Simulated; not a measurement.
**Pressure series in Cu3N**

Base system: Cu$_{3}$N (space group Pm-3m, No. 221; a = 3.765 Å).

Cell and atoms are relaxed at each pressure.

Levels (PAW): PBEsol (420 eV, no SOC); r2SCAN (500 eV, spin-orbit coupling left out).

Band gaps by level, all at the geometries relaxed with PBEsol:

```tsv
case	PBEsol	r2SCAN
base	zero	0.17 eV
pressure −1 GPa	zero	0.20 eV
pressure 0.9 GPa	zero	0.15 eV
pressure 2.1 GPa	zero	0.12 eV
pressure 4.5 GPa	zero	0.06 eV
pressure 9 GPa	zero	zero
pressure 15 GPa	zero	zero
pressure 22.5 GPa	zero	zero
```

Single points use the geometry relaxed with PBEsol. Load acts through the strain it causes; cell and atoms are relaxed under it. Whether these cells are dynamically stable was not tested. No other phases were tried under pressure. The final runs are not spin-polarised. Gaps under 0.05 eV, about the width of the smearing, are given as zero. A zero or small gap of Cu3N can be the functional's error rather than a property of the material.
